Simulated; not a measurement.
We look at the strain energy of MgTe, cell A over cell B. The value is E(A) − E(B), in meV per atom.

A: MgTe (wurtzite, P6₃mc), 4 atoms in the cell, strained: lattice held at the given values, k-point mesh 8×8×4 on the run's own vectors.
```
CELL_PARAMETERS angstrom
      4.40659     0.00000     0.00000
     -2.20330     3.81622     0.00000
      0.00000     0.00000     7.58657
ATOMIC_POSITIONS crystal
  Mg 0.33333 0.66667 0.00266
  Mg 0.66667 0.33333 0.50266
  Te 0.33333 0.66667 0.36734
  Te 0.66667 0.33333 0.86734
```

B: MgTe (wurtzite, P6₃mc), 4 atoms in the cell, strained: lattice held at the given values, k-point mesh 8×8×4 on the run's own vectors.
```xyz
4
Lattice="4.5902 0.0000 0.0000 -2.2951 3.9752 0.0000 0.0000 0.0000 7.4378" Properties=species:S:1:pos:R:3 pbc="T T T"
Mg     0.0000     2.6502     7.4116
Mg     2.2951     1.3251     3.6927
Te     0.0000     2.6502     2.7782
Te     2.2951     1.3251     6.4971
```

Computed with an electronic-structure code (plane waves, PAW), its PAW set soft_1, cutoff 420 eV. The structures are at rest with PBE, within the held lattices; other levels are single points on them. HSE06 runs on coarser k-point meshes, mended by the PBE difference between the two meshes. Neutral cells; Fermi-Dirac smearing of at most 0.05 eV in the solids, energies taken to zero width. The lattices are those relaxed with PBE or held as stated, so at other levels the solids can be strained, which adds to the spread. A dispersion term (D3(BJ), or D4 for r2SCAN) was computed beside these levels and is taken off wherever the name lacks it. Space groups of crystals are read within 0.01 Å. Nuclei at rest; no vibrational terms. The runs are scalar-relativistic, without spin-orbit coupling.

Levels: PBE, LDA, PBEsol, RPBE, HSE06, HSE06+D3(BJ).

Question: Do the levels agree on which is lower?

Answer: MgTe (wurtzite, P6₃mc) (B): PBE (29), PBEsol (14), RPBE (45), HSE06 (20); too close to call: LDA (-1); MgTe (wurtzite, P6₃mc) (A): HSE06+D3(BJ) (-6) (values in meV/atom; within 2 meV/atom of zero counts as too close to call). The levels shown span 51 meV/atom, from HSE06+D3(BJ) (-6) to RPBE (45). They disagree on the sign.

The program is a first-principles code.
